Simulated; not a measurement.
Short convergence ladders for CdS (F-43m, 2 atoms in the cell)

```yaml
crystal:
  lattice:
    - [0.00000, 2.89545, 2.89545]
    - [2.89545, 0.00000, 2.89545]
    - [2.89545, 2.89545, 0.00000]
  atoms:
    - { symbol: Cd, position: [0.00000, 0.00000, 0.00000] }
    - { symbol: S, position: [0.25000, 0.25000, 0.25000] }
```

Base method: PBE (plane waves, PAW).

Base settings: basis.ecutwfc = 420 eV; kpoints.mp_grid.grid = 7 7 7; hamiltonian.xc = pbe; hamiltonian.pseudopotentials = {kind: paw} (the program's default PAW files); scf.occupations.method = fermi_dirac; scf.occupations.width = 0.02 eV.

The count of work is k-points × plane waves × bands × iterations; it is no time. Core times come from one kind of shared machine, to one figure; runs under 30 s give none.

**Zone-centre phonons against the cutoff**

In this ladder: scf.occupations.method = fixed; scf.occupations.width = default; phonons.method = dfpt; phonons.dielectric = true; phonons.rigid_motions = translations.

The mesh stays at the base's, so the ladder's end is converged at best in this setting alone.

Frequencies are those of the unrelaxed cell, without the LO-TO term of polar crystals.

Only quantities that move along the ladder and can be compared are tabulated.

ε∞ and Born charges come from denser meshes that the program picks itself.

```tsv
basis.ecutwfc	highest zone-centre frequency (cm⁻¹)	largest Born charge (mean of the diagonal) (e)	mean ε∞	core time / last (rough)
210 eV	231.8	2.178	6.070	1
250 eV	244.8	2.156	6.098	1
295 eV	246.8	2.147	6.115	0.8
355 eV	245.3	2.148	6.120	0.6
420 eV	245.1	2.149	6.120	0.7
505 eV	245.1	2.149	6.120	0.8
630 eV	245.2	2.149	6.119	1
```

Coarsest basis.ecutwfc that holds the mean ε∞ within 0.01 of the last step, with all finer ones: 295 eV; the step before is off by 0.022.

Coarsest basis.ecutwfc that holds the largest Born charge (mean of the diagonal) within 0.005 e of the last step, with all finer ones: 295 eV; the step before is off by 0.008 e.

Coarsest basis.ecutwfc that holds the highest zone-centre frequency within 10 cm⁻¹ of the last step, with all finer ones: 250 eV; the step before is off by 13 cm⁻¹.

**The size of the supercell around a displaced atom**

On CdS (F-43m, 4 atoms in the cell), and larger cells.

Steps: 2 x 1 x 1 supercell, one S atom moved by 0.02 angstrom along z; 2 x 2 x 1 supercell, one S atom moved by 0.02 angstrom along z; and so on, with the mesh thinned in proportion.

Only quantities that move along the ladder and can be compared are tabulated.

| atoms | largest change of a force by the displacement (eV/Å) | count of work / last | core time / last (rough) |
|---|---|---|---|
| 4 | 0.1389 | 0.077 | – |
| 8 | 0.1622 | 0.11 | – |
| 16 | 0.1646 | 0.22 | 0.2 |
| 24 | 0.1671 | 0.71 | 0.6 |
| 36 | 0.1698 | 1.0 | 1 |

Smallest size that holds the largest change of a force by the displacement within 0.002 eV/Å: not settled: the last two steps still differ by 0.0027 eV/Å, over half the tolerance, so the ladder does not show it.

On the base run: the starting cell has typed, rounded lattice constants, without a prior relaxation at this level. Its lattice was rescaled by up to half a per cent. In the base run, with a pressure of about 4 GPa the cell is away from its equilibrium volume at this level.

Keys are those of the program.
